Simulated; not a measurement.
**Effect of Sr → Ba on SrTiO3**

Take SrTiO3 in the cubic perovskite structure (space group Pm-3m, No. 221; a = 3.9365 Å) as the base.

Perturbation: every Sr is replaced by Ba, then cell and atoms are relaxed.

Calculations: PBE (PAW, spin-orbit coupling left out), earlier PAW set. Γ-centred 8×8×8 mesh, Fermi–Dirac width 0.05 eV.

- Volume per atom: 12.99 Å³ (base 12.20 Å³)
- Density: 5.96 g/cm³ (base 4.99 g/cm³)
- Lattice parameter a: 4.019 Å (base 3.936 Å)
- Space group: Pm-3m (No. 221) (base Pm-3m (No. 221))
- Band gap: 1.79 eV (base 1.85 eV)
- Gap character: indirect, R → Γ (base indirect, R → Γ)
- Smallest direct gap: 1.90 eV (base 2.20 eV)

No phonon test of stability was made. All final runs are without spin polarisation. Many cubic perovskites are stable only at high temperature; tilts and polar distortions were not tested. This is not the structure that BaTiO3 has at room temperature and ambient pressure.
